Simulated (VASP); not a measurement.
**AlN: transverse stress against strain**

AlN (zinc blende, F-43m, 10.266 Å³/atom and stress up to 0.11 GPa in the relaxed cell, cube axes along x, y and z) under a strain ε along a cube axis (axis z), the other axes held. LDA in VASP (plane waves, PAW), 600 eV, 12×12×12 Γ-centred mesh, Gaussian smearing 0.05 eV; ions are relaxed, or left where forces stay under 0.02 eV/Å, within the symmetry of each cell. Stress is positive for a compressed cell.

Here s stands for strain and y for stress xx.

| strain (%) | stress xx (GPa) |
|---|---|
| -3.00 | ? |
| -1.50 | 2.52 |
| -1.00 | 1.61 |
| -0.50 | 0.73 |
| 0.00 | -0.11 |
| 0.50 | -0.93 |
| 1.00 | -1.72 |
| 1.50 | -2.48 |

**Question.** Using a straight line, estimate the missing y at s = -3.00 from the other rows, showing the fit.

**Answer.** Means: s 0, y -0.054. About the means, the sum of products is -11.660 and the sum of squares of s is 7.0000; the slope is their ratio. Least squares gives y = -0.054 - 1.6657·s. Residuals (row less fit): 0.075, -0.002, -0.049, -0.056, -0.043, 0.000, 0.073; standard error 0.061 (degrees of freedom: 5). The slope gives the elastic constant C12 = 167 ± 2 GPa (± standard error of the fit, which holds the terms cut off). At the withheld row, y = -0.054 - 1.6657 × (-3.0) = 4.943 GPa. The calculation gives 5.44 GPa, 0.497 GPa above the prediction (6.3 % of the range of y in the table). The row lies outside the fitted rows, so this is an extrapolation. From the scatter of the fitted rows alone, a prediction at this place has a standard error of 0.094 GPa, so the miss is 5.3 times that.

A polynomial of degree 2 through the 12 other runs of the series gives 5.43 there, so most of the miss is curvature that the fit leaves out. AlN is here a metastable form; wurtzite is the usual one. Rows are the converged runs of the series near zero and its far end, less any whose ions stayed unrelaxed beside relaxed ones; series whose fitted rows scatter by over a few per cent of the range, as at a crossing or softening among them, aren't shown in this form. Most that stay on the fit to the last digits aren't either.
